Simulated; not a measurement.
**A computed series for Se: response to strain**

Base system: Se (space group P3_121, No. 152; a = 4.5294 Å, c = 5.0424 Å; made of chains). Axes: x lies along a and z along c of the hexagonal cell.

Strains are applied to the cell and any free atomic positions relax; under biaxial strain the out-of-plane vector relaxes too; under stress the whole cell relaxes.

Calculations: PBE/PAW, no spin-orbit coupling, earlier PAW set.

```json
[
 {"case": "base", "shortest interatomic distance": "2.400 Å", "band gap": "1.04 eV", "gap character": "indirect, L → H", "electron mass": "0.16 mₑ along c, 0.37 mₑ across (at H)"},
 {"case": "biaxial strain −3.27 %, plane normal [001], relaxed out of plane", "shortest interatomic distance": "2.413 Å", "band gap": "0.85 eV", "gap character": "indirect, L–H (40 % along) → H", "electron mass": "0.14 mₑ out of plane, 0.26 mₑ in plane (at H)"},
 {"case": "biaxial strain +0.86 %, plane normal [001], relaxed out of plane", "shortest interatomic distance": "2.398 Å", "band gap": "1.08 eV", "gap character": "indirect, L → H", "electron mass": "0.17 mₑ out of plane, 0.40 mₑ in plane (at H)"},
 {"case": "biaxial strain +3.29 %, plane normal [001], relaxed out of plane", "shortest interatomic distance": "2.391 Å", "band gap": "1.21 eV", "gap character": "indirect, L → H", "electron mass": "0.19 mₑ out of plane, 0.49 mₑ in plane (at H)"},
 {"case": "isotropic strain −1.02 %", "shortest interatomic distance": "2.400 Å", "band gap": "___", "gap character": "indirect, L → H", "electron mass": "___"},
 {"case": "isotropic strain +4.46 %", "shortest interatomic distance": "2.410 Å", "band gap": "0.79 eV", "gap character": "indirect, L → H", "electron mass": "0.16 mₑ along c, 0.48 mₑ across (at H)"},
 {"case": "uniaxial strain ε_xx = +0.59 %", "shortest interatomic distance": "2.399 Å", "band gap": "1.04 eV", "gap character": "indirect, M₂ → D", "electron mass": "0.16 mₑ along z, 0.38 mₑ across (at H)"},
 {"case": "uniaxial strain ε_yy = +1.20 %", "shortest interatomic distance": "2.398 Å", "band gap": "1.06 eV", "gap character": "indirect, L₂ → D", "electron mass": "0.17 mₑ along z, 0.39 mₑ across (off the base's special points)"},
 {"case": "uniaxial stress, 8 GPa tension along z", "shortest interatomic distance": "2.488 Å", "band gap": "zero", "gap character": "–", "electron mass": "–"}
]
```

Some entries are withheld; estimate them.


- isotropic strain −1.02 %, band gap: 1.07 eV
- isotropic strain −1.02 %, electron mass: 0.16 mₑ along c, 0.35 mₑ across (at H)

A case with no gap was solved on a k-mesh chosen for an insulator, which is coarse for it. Masses are band curvatures over ±0.01 Å⁻¹ around the edge. Stability under load was not tested beyond the relaxation. No dispersion term is included, though the crystal is made of layers, chains or molecules, so its spacings can come out too wide. A zero or small gap of Se under uniaxial stress, 8 GPa tension along z can be the functional's error rather than a property of the material. Labels under gap character are those of the standard path for the cell's own space group; those beside the masses are the base's.
